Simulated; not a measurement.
CH3 on the 1x1 (100) surface of rock-salt TiC (cut with top plane C + Ti), one in a 2x2 cell, energies for each (37.6 Å²). Energies are against CH4(g) − ½ H2(g), without zero-point or thermal terms; each row is named by its start.

Host crystal: rock-salt TiC, a metal or without a clear band gap (PBE).

All values below come from PBE (plane waves to 420 eV, PAW).

Model: 36-atom slab, 6.6 Å thick at the start under the adsorbate (thin: gaps and levels are the slab's own), 5x5x1 mesh, Fermi-Dirac 0.1 eV, dipole correction, 16 atoms held, the rest relaxed; each run with such symmetry as its start has; spin where the adsorbate may keep a moment, no spin-orbit, no U, no dispersion correction.

A negative adsorption energy means that the adsorbate is more stable on the surface than in its reference. Starts that drift may end in the same place. The top Ti start slid to a place between two Ti atoms, where the symmetry kept in the run can hold it away from the lower site that the other three starts reach; its energy is neither that of CH3 on top of Ti nor shown to be that of a stable site. Heights count from the host atoms within 0.3 Å of the top one.

```
starting site             E_ads (eV)  height (Å)  nearest host atom (Å)  bonded to  Δ work function (eV)  lateral drift (Å)  moment (μB)
------------------------  ----------  ----------  ---------------------  ---------  --------------------  -----------------  -----------
top C                           0.49        1.64                 C 1.54   C + 2 Ti                 -1.03                0.4          0.0
top Ti                          2.05        2.00                Ti 2.48       2 Ti                 -0.40                1.5          0.0
hollow C-C-Ti-Ti                0.49        1.64                 C 1.54   C + 2 Ti                 -1.03                1.1            –
bridge C-Ti (span 2.2 Å)        0.49        1.64                 C 1.54   C + 2 Ti                 -1.03                0.8            –
```
